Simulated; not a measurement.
**Short convergence ladders for MgPd₅ (R3, 6 atoms in the cell)**

```
MgPd5
1.0
    2.41505     1.39433     4.57238
   -2.41505     1.39433     4.57238
    0.00000    -2.78865     4.57238
Mg Pd
1 5
Direct
  0.00364   0.00364   0.00364
  0.50000   0.83166   0.16834
  0.16834   0.50000   0.83166
  0.83166   0.16834   0.50000
  0.33173   0.33173   0.33173
  0.66827   0.66827   0.66827
```

Base method: PBEsol, default PAW files made with PBE (plane waves).

Base settings: basis.ecutwfc = 420 eV; kpoints.mp_grid.grid = 7 7 7; hamiltonian.xc = pbesol; hamiltonian.pseudopotentials = {kind: paw} (the program's default PAW files); scf.occupations.method = gaussian; scf.occupations.width = 0.1 eV.

The count of work is k-points × plane waves × bands × iterations; it is no time. 

**The k-point mesh**

The second cell is the first with its lattice scaled by 0.98.

Only quantities that move along the ladder and can be compared are tabulated.

```csv
kpoints.mp_grid.grid,free energy less the last step's (meV/atom),energy of the compressed cell less the first (meV/atom),pressure (GPa),largest difference of a force vector from the last step's (eV/Å),count of work / last
2 2 2,20.31,-1.30,-4.82,0.157,0.013
4 4 4,3.39,-7.18,-5.84,0.062,0.038
6 6 6,-3.28,-8.05,-5.98,0.008,0.11
7 7 7,2.12,-7.36,-5.87,0.008,0.16
9 9 9,0.30,-7.49,-5.89,0.002,0.34
11 11 11,0.19,-7.59,-5.90,0.002,0.61
13 13 13,0.00,-7.66,-5.92,0.000,1.0
```

Coarsest kpoints.mp_grid.grid that holds the pressure within 0.1 GPa of the last step, with all finer ones: 4 4 4, at 0.038 of the last step's count of work; the step before is off by 1.1 GPa.

Coarsest kpoints.mp_grid.grid that holds the forces within 0.02 eV/Å of the last step, with all finer ones: 6 6 6, at 0.11 of the last step's count of work; the step before is off by 0.062 eV/Å.

Coarsest kpoints.mp_grid.grid that holds the energy of the compressed cell less the first within 2 meV/atom of the last step, with all finer ones: 4 4 4, at 0.038 of the last step's count of work; the step before is off by 6.4 meV/atom.

The energy difference between the two cells stays within 1 meV/atom of the last step's from 4 4 4 on, the total only from 9 9 9 on: much of the error is common to both cells and cancels.

**The k-point mesh at a smearing width of 0.05 eV**

In this ladder: scf.occupations.width = 0.05 eV.

The second cell is the first with its lattice scaled by 0.98.

Only quantities that move along the ladder and can be compared are tabulated.

| kpoints.mp_grid.grid | free energy less the last step's (meV/atom) | energy of the compressed cell less the first (meV/atom) | pressure (GPa) | largest difference of a force vector from the last step's (eV/Å) | count of work / last |
|---|---|---|---|---|---|
| 3 3 3 | -17.43 | -10.96 | -6.48 | 0.058 | 0.014 |
| 5 5 5 | 1.58 | -8.05 | -5.96 | 0.044 | 0.054 |
| 8 8 8 | -0.35 | -7.82 | -5.94 | 0.009 | 0.21 |
| 11 11 11 | 0.33 | -7.78 | -5.93 | 0.005 | 0.61 |
| 13 13 13 | 0.00 | -7.85 | -5.95 | 0.000 | 1.0 |

Coarsest kpoints.mp_grid.grid that holds the energy of the compressed cell less the first within 0.5 meV/atom of the last step, with all finer ones: 5 5 5, at 0.054 of the last step's count of work; the step before is off by 3.1 meV/atom.

Coarsest kpoints.mp_grid.grid that holds the pressure within 0.1 GPa of the last step, with all finer ones: 5 5 5, at 0.054 of the last step's count of work; the step before is off by 0.54 GPa.

Coarsest kpoints.mp_grid.grid that holds the forces within 0.02 eV/Å of the last step, with all finer ones: 8 8 8, at 0.21 of the last step's count of work; the step before is off by 0.044 eV/Å.

The energy difference between the two cells stays within 1 meV/atom of the last step's from 5 5 5 on, the total only from 8 8 8 on: much of the error is common to both cells and cancels.

**The mesh under tetrahedron occupations**

In this ladder: scf.occupations.method = tetrahedron; scf.occupations.width = default.

Only quantities that move along the ladder and can be compared are tabulated.

| kpoints.mp_grid.grid | free energy less the last step's (meV/atom) | pressure (GPa) | largest difference of a force vector from the last step's (eV/Å) | count of work / last |
|---|---|---|---|---|
| 4 4 4 | 1.87 | -5.86 | 0.069 | 0.025 |
| 7 7 7 | 1.04 | -5.90 | 0.023 | 0.11 |
| 10 10 10 | 0.00 | -5.92 | 0.011 | 0.30 |
| 15 15 15 | 0.00 | -5.94 | 0.000 | 1.0 |

Coarsest kpoints.mp_grid.grid that holds the forces within 0.02 eV/Å: not settled: the last two steps still differ by 0.011 eV/Å, over half the tolerance, so the ladder does not show it.

Coarsest kpoints.mp_grid.grid that holds the free energy within 0.5 meV/atom of the last step, with all finer ones: 10 10 10, at 0.30 of the last step's count of work; the step before is off by 1.0 meV/atom.

State of the pressure at the end of the ladder: still drifting one way, by 0.04 GPa over the last two steps, so the last step is no safe reference.

On the base run: the starting cell comes from a database of computed structures (which also holds hypothetical and non-ambient phases and stackings), without a prior relaxation at this level. Its lattice was rescaled by up to half a per cent. One atom was moved a little off its site on purpose. Spin polarisation is off. In the base run, with a pressure of about -6 GPa the cell is away from its equilibrium volume at this level. The program's pressure includes its estimate of the finite-basis (Pulay) stress.

Keys are those of the program.
